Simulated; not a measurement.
Consider a (11-20) superlattice of 4 layers of CdS and 2 of CdSe (both in the wurtzite type), in-plane lattice that of CdS; the cell holds Cd12S8Se4.

All values below come from PBE (plane waves to 420 eV, PAW). Spin–orbit coupling is left out; PBE gaps are too small against experiment. Its k-point mesh 4×4×2, Fermi–Dirac width 0.01 eV.

### Question
Predict its period and gap.

### Answer
| Property | Value |
|---|---|
| period | 12.99 Å |
| in-plane lattice vector | 7.268 Å |
| strain of bulk CdSe held on this lattice, in plane and along the normal | -4.25 and -4.55 %, then +5.16 % |
| PBE gap of the superlattice over the mesh and listed points off it | 0.88 eV |
